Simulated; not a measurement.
```xyz
7
Lattice="15.0000 0.0000 0.0000 0.0000 15.0000 0.0000 0.0000 0.0000 2.1747" Properties=species:S:1:pos:R:3 pbc="T T T"
Be     5.6331     7.5000     1.0874
Be     6.9332     5.7696     1.0874
Be     6.9332     9.2304     1.0874
Be     7.4359     7.5000     0.0000
Be     8.7520     5.7478     2.1747
Be     8.7520     9.2522     2.1747
Be     9.3711     7.5000     1.0874
```

Level of theory: PBE (plane waves to 420 eV, PAW). Mesh 1×1×28. No spin polarisation. It repeats along c; a and b span vacuum. A model structure. It keeps the symmetry and period of its start, so it need not be a minimum against all distortions. Buckling under compression is shut out by symmetry and the short period.

### Question
Say what this body is, and give its properties.

### Answer
Bare Be wire along [11-20], 7 atoms a period. An idealised model, cut from the bulk lattice.
largest distance between nuclei across the axis: 3.93 Å
energy over the bulk Be: +825 meV/atom
PBE gap: none (under 0.01 eV)
crossings of the Fermi level between Γ and the zone edge (49 points): 3, each for both spins (ideal conductance 3 × 2e²/h)
axial stiffness dF/dε: 96 nN
